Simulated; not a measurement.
1T (CdI2-type) CoBr₂

All values below come from PBE (plane waves, PAW).

Settings: plane-wave cutoff 500 eV, spin-polarised start, scalar-relativistic PAW data made under PBE.

Cell: relaxed at this level.

```
Quantity                    Value
------------------  -------------
volume per atom     28.53 Å³/atom
lattice constant a        3.749 Å
c axis length             7.031 Å
```

Note: the magnetic order was assumed, not searched for or taken from measurement; the cell comes from a level without a dispersion term, which matters for the spacing of layers, chains or molecules; the volume lies 19 % above that of the published cell; the cell has widely spaced layers and the level no dispersion term, so their spacing and the moduli can rest on weak binding.

The computed numbers hold no vibrational or temperature effects.

The program is a first-principles code.
